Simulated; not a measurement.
Start from KNbO₃ (space group P4mm, No. 99; a = 3.969 Å, c = 4.067 Å).

Method: PBEsol (PAW, no SOC).

Base values:

The band gap is 1.57 eV. The lattice parameter a is 3.969 Å and the c/a ratio comes out as 1.025.

One thing is altered: cell and atoms relaxed at a pressure of 0.7 GPa.

Task: Predict the new band gap, lattice parameter a and c/a ratio.

Result: The band gap stays 1.57 eV; the lattice parameter a falls by 0.003 Å (3.969 Å → 3.966 Å); the c/a ratio shrinks by 0.003 (1.025 → 1.022).

Load acts through the strain it causes; cell and atoms are relaxed under it. No phonon test of stability was made. This is not the structure that KNbO3 has at room temperature and ambient pressure.
